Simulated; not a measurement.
# ZnCu2SnSe4, element substitutions

Take ZnCu2SnSe4 (space group I-4, No. 82; a = 5.699 Å, c = 11.382 Å) as the base.

Each row replaces one element on all its sites; cell and atoms are relaxed.

Computed with DFT with r2SCAN, PAW potentials and a 500 eV plane-wave cutoff, spin-orbit coupling left out.

Notes on the quantities. band gap: uncertain: the Fermi level lies in a band; the base alone.

```
change   lattice parameter a  band gap  c/a ratio
-------  -------------------  --------  ---------
base                569.9 pm   0.08 eV      1.997
Sn → Pt             553.7 pm      zero      2.020
Sn → Be                    ?      zero          ?
Se → Br             691.2 pm   0.30 eV      1.456
```

**Question.** Some entries are withheld; estimate them.

**Answer.** 
- Sn → Be, lattice parameter a: 544.8 pm
- Sn → Be, c/a ratio: 1.979

Whether these cells are dynamically stable was not tested. As relaxed here, ZnCu2PtSe4, BeZnCu2Se4 and ZnCu2SnBr4 are hypothetical phases, not in the database extracts checked. No Hubbard U is applied. All final runs are without spin polarisation. ZnCu2SnBr4 changed shape or symmetry markedly on relaxing and may have left the parent's structure type. ZnCu2PtSe4 has a high density of states at the Fermi level and may be magnetic at this level. A zero or small gap of ZnCu2SnSe4 can be the functional's error rather than a property of the material.
